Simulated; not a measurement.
Ge (P4₃2₁2, No. 96, 12 atoms in the cell; start mp-137; another form than the element's usual one), treated with PBEsol+SOC (plane waves, PAW).

Numerical settings: plane-wave cutoff 520 eV, 6×6×4 k mesh (along the axes of the cell as run), Fermi–Dirac smearing 0.01 eV, PAW data made under PBE.

Cell (relaxed with PBEsol):

Space group P4₃2₁2 (No. 96); a = 5.926 Å, b = 5.926 Å, c = 6.967 Å, α = 90.00°, β = 90.00°, γ = 90.00°

```csv
atom,site,symmetry,x,y,z
Ge,4a,..2,0.0889,0.0889,0.0000
Ge,8b,1,0.1719,0.3696,0.2571
```

**Question.** Predict the band gap and direct gap at Γ.

**Answer.** 
- band gap: 0.42 eV (direct on the sampled k-points, both edges at (1/3, 1/3, 0); band edges between these points could make it slightly smaller or indirect)
- direct gap at Γ: 1.62 eV

Computed values are for the static lattice.

Computing time: very roughly 17 core-minutes.

A start named mp-… is a Materials Project structure, which need not be a measured phase.

The program is an electronic-structure code.
